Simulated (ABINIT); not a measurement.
Input and output of a self-consistent single point for InN (P6_3mc, 8 atoms in the cell) (ABINIT)

Method: PBE, norm-conserving pseudopotentials (PseudoDojo nc-sr-05 PBE standard) (plane waves; ABINIT).

Input as run:

```
# InN, PseudoDojo nc-sr-05 PBE standard
pp_dirpath "./"
pseudos "In.upf, N.upf"
acell 3*1.0 Angstrom
rprim
         3.4006208992    0.0000002734    0.0000000000
        -1.7003106864    2.9450239506    0.0000000000
         0.0000000000    0.0000000000   11.1327620000
natom 8
ntypat 2
znucl 49 7
typat 1 1 1 1 2 2 2 2
xcart
         0.0000000000    0.0000000000    0.0000000000
         0.0000000000    0.0000000000   10.5189355953
         3.2131209274    1.8550965768   15.7821902098
        -0.0000002983    3.7101926370    5.2632546145
         0.0000000000    0.0000000000   17.0861174662
         0.0000000000    0.0000000000    6.5671818709
         3.2131209274    1.8550965768   11.8504224630
        -0.0000002983    3.7101926370    1.3314868677
ecut 42 Ha
ixc 11
occopt 3
tsmear 0.00367493
nband 46
kptopt 1
ngkpt 9 9 3
nshiftk 1
shiftk 0 0 0
nstep 60
tolvrs 1.0e-12
prtwf 0
prtden 0
enunit 2
```

Output, abridged:

```
 Symmetries : space group P6_3 m c (#186); Bravais hP (primitive hexag.)

 -outvars: echo values of preprocessed input variables --------
            acell      1.8897261329E+00  1.8897261329E+00  1.8897261329E+00 Bohr
             ecut      4.20000000E+01 Hartree
           enunit           2
              ixc          11
         kptrlatt        9    0    0      0    9    0      0    0    3
          kptrlen      5.78361796E+01
            natom           8
            nband          46
            ngfft          40      40     125
             nkpt          24
            nstep          60
             nsym          12
           ntypat           2
           occopt           3
            rprim      3.4006208992E+00  2.7340000000E-07  0.0000000000E+00
                      -1.7003106864E+00  2.9450239506E+00  0.0000000000E+00
                       0.0000000000E+00  0.0000000000E+00  1.1132762000E+01
          spgroup         186
           tolvrs      1.00000000E-12
           tsmear      3.67493000E-03 Hartree
            typat      1  1  1  1  2  2  2  2
             xred      0.0000000000E+00  0.0000000000E+00 -2.1864436650E-09
                       0.0000000000E+00  0.0000000000E+00  4.9999999781E-01
                       6.6666666667E-01  3.3333333333E-01  7.5017999672E-01
                       3.3333333333E-01  6.6666666667E-01  2.5017999672E-01
                       0.0000000000E+00  0.0000000000E+00  8.1215999645E-01
                       0.0000000000E+00  0.0000000000E+00  3.1215999645E-01
                       6.6666666667E-01  3.3333333333E-01  5.6328999754E-01
                       3.3333333333E-01  6.6666666667E-01  6.3289997539E-02
            znucl       49.00000    7.00000

== DATASET  1 ==================================================================

 Exchange-correlation functional for the present dataset will be:
  GGA: Perdew-Burke-Ernzerhof functional - ixc=11
 Citation for XC functional:
  J.P.Perdew, K.Burke, M.Ernzerhof, PRL 77, 3865 (1996)

 Real(R)+Recip(G) space primitive vectors, cartesian coordinates (Bohr,Bohr^-1):
 R(1)=  6.4262422  0.0000005  0.0000000  G(1)=  0.1556119  0.0898426  0.0000000
 R(2)= -3.2131215  5.5652887  0.0000000  G(2)= -0.0000000  0.1796852  0.0000000
 R(3)=  0.0000000  0.0000000 21.0378713  G(3)=  0.0000000  0.0000000  0.0475333
 Unit cell volume ucvol=  7.5239622E+02 bohr^3
 Angles (23,13,12)=  9.00000000E+01  9.00000000E+01  1.20000000E+02 degrees

 getcut: wavevector=  0.0000  0.0000  0.0000  ngfft=  40  40 125
         ecut(hartree)=     42.000   => boxcut(ratio)=   2.02037

12 -101130 2 -1 1964                          pspcod,pspxc,lmax,lloc,mmax
     nproj     2     2     2

12 -101130 1 -1 1058                          pspcod,pspxc,lmax,lloc,mmax
     nproj     2     2     0

   8.79452105E+03                                ecore*ucvol(ha*bohr**3)

_setup2: Arith. and geom. avg. npw (full set) are    9781.872    9781.856

--- !BeginCycle
solver: {iscf: 7, nstep: 60, nline: 4, wfoptalg: 0, }
tolerances: {tolvrs: 1.00E-12, }
...

     iter   Etot(hartree)      deltaE(h)  residm     vres2
 ETOT  1  -304.73150221791    -3.047E+02 6.268E-01 2.960E+03
 ETOT  2  -306.68203947663    -1.951E+00 3.400E-02 2.578E+03
 ETOT  3  -307.21919219845    -5.372E-01 1.696E-02 3.250E+01
 ETOT  4  -307.22733282235    -8.141E-03 7.743E-03 6.021E+00
 ETOT  5  -307.22831907356    -9.863E-04 3.852E-03 6.058E-01
 ETOT  6  -307.22837469507    -5.562E-05 2.049E-03 2.210E-01
   [... 5 lines left out ...]
 ETOT 12  -307.22840380683    -5.741E-12 9.537E-04 2.891E-08
 ETOT 13  -307.22840380684    -5.116E-12 1.046E-03 9.520E-10
 ETOT 14  -307.22840380684     6.821E-13 8.668E-04 3.550E-11
 ETOT 15  -307.22840380684     4.036E-12 5.971E-04 2.963E-12
 ETOT 16  -307.22840380684    -9.550E-12 6.881E-04 4.499E-13

 At SCF step   16       vres2   =  4.50E-13 < tolvrs=  1.00E-12 =>converged.

 Cartesian components of stress tensor (hartree/bohr^3)
  sigma(1 1)= -8.52223053E-04  sigma(3 2)=  0.00000000E+00
  sigma(2 2)= -8.52223052E-04  sigma(3 1)=  0.00000000E+00
  sigma(3 3)= -8.17239473E-04  sigma(2 1)=  1.42860347E-13

 ----iterations are completed or convergence reached----

 reduced coordinates (array xred) for    8 atoms
       0.000000000000      0.000000000000     -0.000000002186
       0.000000000000      0.000000000000      0.499999997814
       0.666666666667      0.333333333333      0.750179996721
       0.333333333333      0.666666666667      0.250179996721
       0.000000000000      0.000000000000      0.812159996451
       0.000000000000      0.000000000000      0.312159996451
       0.666666666667      0.333333333333      0.563289997539
       0.333333333333      0.666666666667      0.063289997539
 cartesian forces (eV/Angstrom) at end:
    1     -0.00000000000000    -0.00000000000000     0.03185602044304
    2     -0.00000000000000     0.00000000000000     0.03185602044304
    3     -0.00000000000000    -0.00000000000000    -0.01083287099155
    4     -0.00000000000000    -0.00000000000000    -0.01083287099155
    5     -0.00000000000000     0.00000000000000     0.10625813082546
    6      0.00000000000000     0.00000000000000     0.10625813082546
    7     -0.00000000000000    -0.00000000000000    -0.12728128027695
    8      0.00000000000000    -0.00000000000000    -0.12728128027695
 frms,max,avg= 4.8839424E-02 1.2728128E-01   0.000E+00  0.000E+00  6.340E-08 e/A
 length scales=  1.889726132886  1.889726132886  1.889726132886 bohr
              =  1.000000000000  1.000000000000  1.000000000000 angstroms
 Fermi (or HOMO) energy (hartree) =   0.27037   Average Vxc (hartree)=  -0.42474
 Eigenvalues (hartree) for nkpt=  24  k points:
 kpt#   1, nband= 46, wtk=  0.00412, kpt=  0.0000  0.0000  0.0000 (reduced coord)
  -0.30787   -0.30558   -0.30499   -0.30337   -0.24233   -0.24171   -0.24171   -0.24020
  -0.24020   -0.23819   -0.23819   -0.23741   -0.23741   -0.22463   -0.22463   -0.22368
  -0.22368   -0.22134   -0.22134   -0.21943   -0.21943   -0.21499   -0.21364   -0.15649
   0.02163    0.12737    0.12803    0.22461    0.22461    0.24171    0.24171    0.24325
   0.24325    0.25885    0.26139    0.26139    0.26212    0.35277    0.36192    0.38963
   0.51912    0.53210    0.54684    0.62519    0.62529    0.62546
      occupation numbers for kpt#   1
   2.00000    2.00000    2.00000    2.00000    2.00000    2.00000    2.00000    2.00000
   2.00000    2.00000    2.00000    2.00000    2.00000    2.00000    2.00000    2.00000
   2.00000    2.00000    2.00000    2.00000    2.00000    2.00000    2.00000    2.00000
   2.00000    2.00000    2.00000    1.99999    1.99999    1.99918    1.99918    1.99875
   1.99875    1.91650    1.84010    1.84010    1.80857    0.00000    0.00000    0.00000
   0.00000    0.00000    0.00000    0.00000    0.00000    0.00000
 prteigrs : prtvol=0 or 1, do not print more k-points.

 Fermi (or HOMO) energy (eV) =   7.35711   Average Vxc (eV)= -11.55783
 Eigenvalues (   eV  ) for nkpt=  24  k points:
 kpt#   1, nband= 46, wtk=  0.00412, kpt=  0.0000  0.0000  0.0000 (reduced coord)
  -8.37765   -8.31528   -8.29916   -8.25518   -6.59407   -6.57728   -6.57728   -6.53604
  -6.53604   -6.48136   -6.48136   -6.46033   -6.46033   -6.11249   -6.11249   -6.08653
  -6.08653   -6.02290   -6.02290   -5.97108   -5.97108   -5.85028   -5.81352   -4.25843
   0.58848    3.46591    3.48396    6.11201    6.11201    6.57727    6.57727    6.61922
   6.61922    7.04377    7.11281    7.11281    7.13253    9.59944    9.84845   10.60225
  14.12608   14.47917   14.88021   17.01235   17.01499   17.01968
 prteigrs : prtvol=0 or 1, do not print more k-points.

--- !EnergyTerms
comment             : Components of total free energy in Hartree
kinetic             :  1.97256829766974E+02
hartree             :  6.06966513034771E+01
xc                  : -9.28292520385663E+01
Ewald energy        : -2.18399017154889E+02
psp_core            :  1.16886832653121E+01
local_psp           : -2.02038589090933E+02
non_local_psp       : -6.36035653788211E+01
internal            : -3.07228259327447E+02
'-kT*entropy'       : -1.44479398092780E-04
total_energy        : -3.07228403806845E+02
total_energy_eV     : -8.36011002868314E+03
band_energy         : -7.42595268875533E+00
...

-Cartesian components of stress tensor (GPa)         [Pressure=  2.4730E+01 GPa]
- sigma(1 1)= -2.50732636E+01  sigma(3 2)=  0.00000000E+00
- sigma(2 2)= -2.50732636E+01  sigma(3 1)=  0.00000000E+00
- sigma(3 3)= -2.40440114E+01  sigma(2 1)=  4.20309581E-09

 Calculation completed.
```

The run converged in 16 iterations.

The starting cell was generated: these elements placed on a structure prototype, without a prior relaxation; it need not be a known phase or ordering of this composition. Its lattice was rescaled by a random factor within 2.5 % of one. With a pressure of about 25 GPa the cell is away from its equilibrium volume at this level. The run gives no clean gap (levels at the Fermi energy touch, overlap or are partly filled at this smearing), which alone does not show that the compound is a metal.

Cost on one core of a shared machine: roughly 30 min.
